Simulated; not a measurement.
Consider a 24-atom cell of (Ce,Sn)O2 started in the polar orthorhombic (Pca2_1) structure, site fractions Ce 0.375, Sn 0.625, short-range order +0.20 among the nearest mixed sites of the first mixed sublattice (0 is random, a negative value favours unlike neighbours), space group P1 at the end. Its start:

```
CELL_PARAMETERS angstrom
      5.72156    -0.00007     0.01773
     -0.00023    10.23965    -0.21951
      0.01733    -0.10872     5.43596
ATOMIC_POSITIONS crystal
  Sn 0.58919 0.36956 0.28266
  Ce 0.53040 0.88115 0.30772
  Sn 0.91811 0.36830 0.78032
  Ce 0.97232 0.87723 0.80286
  Sn 0.42418 0.13480 0.76042
  Ce 0.44846 0.62070 0.81969
  Sn 0.08577 0.13450 0.26081
  Sn 0.06227 0.61511 0.32611
  O  0.84917 0.48566 0.11263
  O  0.84622 0.99971 0.13553
  O  0.64740 0.46889 0.61367
  O  0.66849 0.99968 0.63308
  O  0.18836 0.01618 0.55018
  O  0.13026 0.50605 0.63640
  O  0.32374 0.01565 0.04821
  O  0.35340 0.50744 0.16418
  O  0.36586 0.23877 0.43798
  O  0.28436 0.74699 0.54319
  O  0.14588 0.24161 0.93777
  O  0.17543 0.74024 0.05388
  O  0.64675 0.26222 0.94951
  O  0.67418 0.77027 0.98507
  O  0.86424 0.26123 0.44455
  O  0.80554 0.73805 0.48557
```

Method: PBE (plane waves to 420 eV, PAW). No spin–orbit coupling; the runs are not spin-polarised; cerium has no Hubbard term. Its k-point mesh 4×2×4, Fermi–Dirac width 0.01 eV.

**Question.** Predict the alloy's volume, bond lengths and gap.

**Answer.** 
- volume per atom: 13.28 Å³
- O–Sn bonds (within 1.22 times the sum of covalent radii): 2.105 Å on average, from 2.031 to 2.199 (30)
- Ce–O bonds (within 1.22 times the sum of covalent radii): 2.443 Å on average, from 2.176 to 3.094 (24)
- check of the structure type: not passed: over a tenth of the atoms count other neighbours than the ideal type within 1.2 times their shortest bond (scaled by covalent radii), so no mixing enthalpy is given
- PBE gap over the mesh and listed points off it: 1.80 eV
